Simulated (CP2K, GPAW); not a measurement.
A GPAW input for a self-consistent single point of a (100) slab of Pt (cut from a parent of space group no. 225; 6 atoms in the cell) (DFT PBE, plane waves, GPAW PAW datasets PBE (gpaw-data 1.0.1)):

```python
from ase import Atoms
from ase.units import GPa
from gpaw import GPAW, PW, FermiDirac

atoms = Atoms(['Pt', 'Pt', 'Pt', 'Pt', 'Pt', 'Pt'],
              cell=[[2.816668, 0.000000, 0.000000],
                    [-2.816668, 2.816668, 0.000000],
                    [0.000000, 0.000000, 25.857900]],
              scaled_positions=[[0.000000, 0.000000, 0.385631],
                                [0.000000, 0.500000, 0.309383],
                                [0.000000, 0.000000, 0.538122],
                                [0.000000, 0.500000, 0.461874],
                                [0.000000, 0.000000, 0.690617],
                                [0.000000, 0.500000, 0.614369]],
              pbc=True)

calc = GPAW(mode=PW(600),
            xc='PBE',
            kpts=(9, 9, 1),
            occupations=FermiDirac(0.1),
            nbands=-12,
            convergence={'density': 1e-05, 'energy': 1e-05},
            symmetry={'symmorphic': False, 'tolerance': 0.0005},
            maxiter=120,
            txt='-')

atoms.calc = calc

energy = atoms.get_potential_energy()
print('Energy (eV):', round(energy, 6))
forces = atoms.get_forces()
print('Forces (eV/Ang):')
print(forces.round(5))
stress = atoms.get_stress()
print('Stress (GPa, Voigt):', (stress / GPa).round(4))
```

Problem. Give the CP2K input for the same structure, mesh, smearing and functional.

Solution. One input that does it (others would too):

```
&GLOBAL
  PROJECT run
  RUN_TYPE ENERGY_FORCE
  PRINT_LEVEL LOW
&END GLOBAL
&FORCE_EVAL
  METHOD Quickstep
  STRESS_TENSOR ANALYTICAL
  &DFT
    BASIS_SET_FILE_NAME BASIS_MOLOPT
    POTENTIAL_FILE_NAME GTH_POTENTIALS
    &QS
      METHOD GPW
      EPS_DEFAULT 1E-11
    &END QS
    &MGRID
      CUTOFF 500
      REL_CUTOFF 50
      NGRIDS 5
    &END MGRID
    &SCF
      SCF_GUESS ATOMIC
      EPS_SCF 1E-6
      MAX_SCF 100
      ADDED_MOS 18
      &DIAGONALIZATION
        ALGORITHM STANDARD
      &END DIAGONALIZATION
      &MIXING
        METHOD BROYDEN_MIXING
        ALPHA 0.3
        NBUFFER 10
        BETA 1.5
      &END MIXING
      &SMEAR ON
        METHOD FERMI_DIRAC
        ELECTRONIC_TEMPERATURE [K] 1160.45
      &END SMEAR
    &END SCF
    &KPOINTS
      SCHEME MONKHORST-PACK 9 9 1
    &END KPOINTS
    &XC
      &XC_FUNCTIONAL PBE
      &END XC_FUNCTIONAL
    &END XC
    &PRINT
      &MO
        EIGENVALUES T
        OCCUPATION_NUMBERS T
        NDIGITS 8
        FILENAME mo
        &EACH
          QS_SCF 0
        &END EACH
        ADD_LAST NUMERIC
      &END MO
      &MULLIKEN OFF
      &END MULLIKEN
    &END PRINT
  &END DFT
  &SUBSYS
    &CELL
      A 2.81666800 0.00000000 0.00000000
      B -2.81666800 2.81666800 0.00000000
      C 0.00000000 0.00000000 25.85790000
      PERIODIC XYZ
    &END CELL
    &COORD
      SCALED
      Pt       0.00000000     0.00000000     0.38563100
      Pt       0.00000000     0.50000000     0.30938300
      Pt       0.00000000     0.00000000     0.53812200
      Pt       0.00000000     0.50000000     0.46187400
      Pt       0.00000000     0.00000000     0.69061700
      Pt       0.00000000     0.50000000     0.61436900
    &END COORD
    &KIND Pt
      BASIS_SET DZVP-MOLOPT-SR-GTH-q18
      POTENTIAL GTH-PBE-q18
    &END KIND
  &END SUBSYS
  &PRINT
    &FORCES ON
    &END FORCES
    &STRESS_TENSOR ON
    &END STRESS_TENSOR
  &END PRINT
&END FORCE_EVAL
```

Basis settings and potentials, where a program has them, do not carry over. This input uses DFT PBE, GPW, DZVP-MOLOPT-SR-GTH basis, GTH-PBE potentials (GTH_POTENTIALS).

The starting cell comes from a database of computed structures (which also holds hypothetical and non-ambient phases and stackings), without a prior relaxation at this level. The slab is cut from that crystal, and its faces are unrelaxed. Its lattice was rescaled in the plane by a random factor within 2.5 % of one.
